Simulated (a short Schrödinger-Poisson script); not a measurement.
MOS inversion layer, ZrO2 on p-type Si(111)

Structure: MOS inversion layer, ZrO2 on p-type Si(111), at 300 K.

```
layer  material  thickness (nm)  Na (cm⁻³)
-----  --------  --------------  ---------
1          ZrO2             5.4          -
2            Si             910     2.2e17
```

Constants are typed, rounded textbook-type inputs, not results; the design itself was drawn at random and stands for no fabricated device. ZrO2: permittivity 25, conduction-band edge (eV) 1.45, gap (eV) 5.7, electron mass (mₑ) 0.3. Si: permittivity 11.7, conduction-band edge (eV) 0, gap (eV) 1.124, Nv at 300 K (cm⁻³) 3.1e19.

Channel valleys (confinement mass, in-plane density-of-states mass, number): Δ6 0.258, 0.358, 6. At the gate the conduction-band edge of layer 1 lies 1.93 eV − eVg above the Fermi level of the channel; the field vanishes at the back. Gaps are held at their typed values at every temperature. Mesh 0.03 nm at interfaces.

From a short Schrödinger-Poisson script (our own, NumPy): 1D Poisson equation in equilibrium, electrons quantum, Hartree (BenDaniel-Duke, 12 states a valley, the channel's in-plane mass for all, wave functions ending at the dielectric), parabolic valleys, classical holes, full ionisation, no traps, pinning or gate leakage.

```tsv
Vg (V)	electrons (cm⁻²)	C (μF/cm²)	Δ6 E0 (meV)	Δ6 E1 (meV)
0.25	1.10e7	0.157	378.6	446.5
0.3	6.43e7	0.152	332.7	402.4
0.35	3.79e8	0.149	286.7	358.0
0.4	2.24e9	0.155	240.7	313.6
0.45	1.30e10	0.207	195.1	269.5
0.5	6.78e10	0.448	152.3	228.5
0.55	2.53e11	0.963	118.0	196.3
0.6	6.14e11	1.44	94.8	175.8
0.65	1.10e12	1.74	79.3	163.3
0.7	1.67e12	1.93	68.1	155.3
0.75	2.29e12	2.07	59.4	149.8
0.8	2.96e12	2.17	52.4	145.8
0.85	3.65e12	2.26	46.6	142.9
0.9	4.36e12	2.32	41.5	140.8
0.95	5.09e12	2.38	37.0	139.1
1	5.84e12	2.43	32.9	137.8
1.05	6.61e12	2.47	29.3	136.9
1.1	7.39e12	2.51	25.9	136.1
1.15	8.18e12	2.55	22.8	135.6
1.2	8.98e12	2.58	19.8	135.2
1.25	9.79e12	2.61	17.1	134.9
```

Subbands count from the Fermi level.
